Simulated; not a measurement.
A geometry from early in the relaxation of a Pt slab with (111) faces (3 atoms a cell, 3 planes), at the in-plane lattice given.

```xyz
3
Lattice="2.7719 0.0000 0.0000 1.3859 2.4005 0.0000 0.0000 0.0000 26.5000" Properties=species:S:1:pos:R:3 pbc="T T T"
Pt     1.3859     0.8002     7.8402
Pt     2.7719     1.6003    10.2632
Pt     0.0000     0.0000    12.6862
```

Model: 3-atom slab, 12x12x1 mesh, Fermi-Dirac 0.1 eV, dipole correction, one frame; symmetry of the start imposed; spin-polarised from one start with parallel moments (other orders not tried) (start moments in μB, atoms counted from 1: Pt1 0.5, Pt2 0.5, Pt3 0.5), no spin-orbit, no U. The starting moment vanished.

Which of the free atoms feel forces over three tenths of the largest in PBE, and what are they?



```
atom  Fx (eV/Å)    Fy     Fz
----  ---------  ----  -----
Pt1        0.00  0.00   0.38
Pt3        0.00  0.00  -0.38
```
